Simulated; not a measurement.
Cell and atoms of liquid or glassy (it is in mid-quench) alumina (Al40O60): The frame is taken from the quench, at a set temperature of 2175 K (mean kinetic temperature of the ramp that ends there 2336 K), run with the CHGNet potential and a short-range wall. O atoms were pushed apart under 1.9 Å during the dynamics, to hinder bonds among them. The volume is set by the preparation, not predicted. It is a model cell: composition and starting density were chosen by hand, and all elements were melted together. The stretch lasted under a few ps.

```
CELL_PARAMETERS angstrom
     10.35581     0.00000     0.00000
      0.00000    10.35581     0.00000
      0.00000     0.00000    10.35581
ATOMIC_POSITIONS crystal
  Al 0.00739 0.94526 0.24924
  Al 0.75687 0.72333 0.79323
  Al 0.13100 0.16997 0.93751
  Al 0.26941 0.56766 0.69135
  Al 0.01585 0.27470 0.25245
  Al 0.52627 0.65403 0.04562
  Al 0.66007 0.18688 0.84820
  Al 0.49614 0.86964 0.83968
  Al 0.71072 0.29807 0.43508
  Al 0.38386 0.77828 0.28573
  Al 0.85930 0.05563 0.50567
  Al 0.94082 0.85745 0.66925
  Al 0.23411 0.08782 0.43556
  Al 0.09493 0.75292 0.41684
  Al 0.29175 0.41353 0.11761
  Al 0.19612 0.01455 0.73311
  Al 0.19761 0.49666 0.38660
  Al 0.36274 0.83409 0.54632
  Al 0.15371 0.25593 0.66158
  Al 0.88899 0.37077 0.80143
  Al 0.73393 0.79768 0.48777
  Al 0.08977 0.76292 0.87761
  Al 0.45997 0.45802 0.88653
  Al 0.47402 0.60842 0.59021
  Al 0.41951 0.13381 0.87760
  Al 0.70987 0.93734 0.09112
  Al 0.91305 0.58634 0.97801
  Al 0.84833 0.21605 0.03624
  Al 0.31161 0.09585 0.17883
  Al 0.67534 0.55509 0.39281
  Al 0.74403 0.45952 0.11756
  Al 0.30434 0.86691 0.99487
  Al 0.95022 0.44763 0.51786
  Al 0.92905 0.09236 0.74563
  Al 0.09294 0.65446 0.14133
  Al 0.57449 0.02332 0.36670
  Al 0.15650 0.45683 0.86544
  Al 0.49815 0.45040 0.27752
  Al 0.77606 0.75264 0.21828
  Al 0.41741 0.25722 0.43812
  O  0.57991 0.17905 0.45866
  O  0.97284 0.86222 0.49618
  O  0.14181 0.98623 0.34638
  O  0.82853 0.97990 0.67156
  O  0.01938 0.75986 0.26362
  O  0.46727 0.49812 0.71523
  O  0.82273 0.20141 0.50195
  O  0.87295 0.88555 0.13946
  O  0.81873 0.53313 0.84194
  O  0.20569 0.54713 0.21277
  O  0.74040 0.09238 0.00048
  O  0.21179 0.28285 0.10617
  O  0.50252 0.86861 0.44429
  O  0.59256 0.51547 0.96558
  O  0.45395 0.74964 0.68581
  O  0.06986 0.10961 0.64337
  O  0.79536 0.69447 0.36096
  O  0.25610 0.15532 0.80697
  O  0.82585 0.36253 0.97247
  O  0.99231 0.41121 0.67986
  O  0.17491 0.63173 0.80442
  O  0.79377 0.22785 0.78696
  O  0.82345 0.73785 0.62589
  O  0.01060 0.21713 0.11144
  O  0.08514 0.29855 0.85228
  O  0.16187 0.77450 0.03551
  O  0.32321 0.89359 0.16153
  O  0.53268 0.04221 0.76794
  O  0.31938 0.57088 0.54164
  O  0.28311 0.75441 0.41974
  O  0.52516 0.29337 0.87911
  O  0.66284 0.51518 0.22905
  O  0.98739 0.08525 0.89732
  O  0.92281 0.75304 0.88308
  O  0.43003 0.75780 0.97781
  O  0.61456 0.97143 0.21497
  O  0.50410 0.35952 0.12515
  O  0.31777 0.47610 0.95572
  O  0.65045 0.77032 0.10784
  O  0.66058 0.82743 0.88779
  O  0.32905 0.39887 0.36228
  O  0.29360 0.21870 0.53475
  O  0.09769 0.85872 0.73785
  O  0.84612 0.60726 0.10646
  O  0.06046 0.52402 0.00841
  O  0.44690 0.09088 0.04870
  O  0.33083 0.92418 0.83152
  O  0.84278 0.35282 0.24957
  O  0.05561 0.58170 0.45433
  O  0.39364 0.12453 0.33935
  O  0.19503 0.03233 0.02636
  O  0.47536 0.64151 0.23533
  O  0.78045 0.43923 0.50004
  O  0.56585 0.42759 0.42405
  O  0.62986 0.64572 0.53984
  O  0.94608 0.09453 0.34715
  O  0.08040 0.36036 0.38596
  O  0.24691 0.96325 0.58737
  O  0.24213 0.39164 0.70417
  O  0.73367 0.95729 0.43492
```

Method: PBE, scalar-relativistic without spin-orbit coupling (plane waves to 420 eV, PAW). Sampling: the zone centre alone; Fermi-Dirac width 0.1 eV; no spin polarisation.

### Question
What static pressure (without the ions' kinetic part) does the frame have on this sampling and cutoff?

### Answer
5.24 GPa

### Question
Predict the force on each atom.

### Answer

```csv
atom,Fx,Fy,Fz
Al1,-1.94,1.64,0.32
Al2,1.62,-1.99,0.78
Al3,0.19,-2.43,5.89
Al4,1.78,-3.30,0.62
Al5,-3.26,0.46,5.02
Al6,4.17,-0.29,3.71
Al7,-5.78,-2.91,2.57
Al8,1.12,-0.30,-2.03
Al9,0.17,-0.05,-0.13
Al10,1.32,1.89,-1.72
Al11,1.42,-5.48,-4.40
Al12,1.38,-2.96,-2.54
Al13,0.31,-1.94,2.46
Al14,-1.48,1.03,1.45
Al15,3.61,2.73,0.66
Al16,0.95,-3.45,1.27
Al17,-0.56,-0.46,0.32
Al18,1.26,2.34,1.81
Al19,2.10,2.45,1.23
Al20,-1.89,1.45,1.97
Al21,-0.36,-1.47,0.78
Al22,0.35,0.14,-0.01
Al23,4.20,-3.03,-3.45
Al24,3.65,-1.11,1.30
Al25,0.62,-0.30,1.57
Al26,0.09,1.23,-2.63
Al27,0.30,-0.40,-9.72
Al28,3.42,-2.71,2.46
Al29,1.22,-1.99,-5.47
Al30,3.66,1.10,2.79
Al31,3.93,-3.77,-4.59
Al32,-1.71,3.17,2.52
Al33,0.32,0.04,-1.52
Al34,-1.94,2.55,1.91
Al35,0.77,0.20,-0.17
Al36,0.88,-1.09,0.90
Al37,0.64,-0.39,0.90
Al38,-1.68,0.68,-4.76
Al39,1.54,-0.20,-5.37
Al40,2.34,2.72,-0.02
O41,-0.60,0.87,-0.85
O42,1.56,-0.23,0.14
O43,2.69,-0.33,-1.34
O44,1.02,2.07,0.50
O45,2.44,-0.37,-0.68
O46,-1.15,0.51,2.13
O47,-0.45,4.94,2.53
O48,-0.88,0.77,1.15
O49,0.38,2.20,-1.75
O50,-0.05,0.24,0.60
O51,-1.12,0.43,-0.70
O52,0.22,-4.12,0.62
O53,-1.65,0.64,-1.26
O54,0.62,3.28,1.63
O55,-1.97,2.12,-0.78
O56,-1.44,0.75,-0.01
O57,-1.52,-1.27,3.54
O58,0.53,0.49,-0.59
O59,-0.68,1.04,2.02
O60,0.38,-0.21,-3.00
O61,-1.02,-0.83,0.42
O62,5.38,0.35,-3.94
O63,-0.70,0.04,3.37
O64,-3.06,-2.94,-5.68
O65,-2.45,3.55,-0.48
O66,-1.65,-1.39,-1.76
O67,1.75,-0.74,4.42
O68,0.77,1.48,2.44
O69,-0.98,0.37,-3.55
O70,-3.17,0.38,-1.07
O71,-0.38,-2.70,-1.40
O72,-3.82,2.71,5.41
O73,-0.36,-0.75,-0.71
O74,-0.79,-0.84,-0.08
O75,-1.21,1.30,-2.84
O76,-1.01,1.66,2.06
O77,-3.35,1.24,3.13
O78,-3.51,0.06,1.04
O79,0.07,-1.18,0.40
O80,-0.21,-0.34,-2.54
O81,3.42,-1.44,-1.65
O82,-3.60,-1.22,1.74
O83,-0.70,1.50,0.76
O84,-2.91,1.45,7.45
O85,1.39,0.41,-0.34
O86,-1.63,0.36,-1.40
O87,-1.11,-0.32,0.72
O88,-0.72,-0.82,-1.05
O89,1.00,1.11,0.77
O90,-2.90,-2.38,-2.44
O91,0.41,0.46,0.93
O92,-1.89,-0.48,-0.16
O93,1.55,2.08,-0.66
O94,-0.94,-2.16,1.53
O95,-0.60,0.71,-2.51
O96,0.30,-0.60,-1.92
O97,-0.57,-0.20,1.17
O98,3.26,-0.66,-4.11
O99,-0.62,3.34,1.28
O100,-0.46,-0.16,0.71
```
(forces in eV/Å)
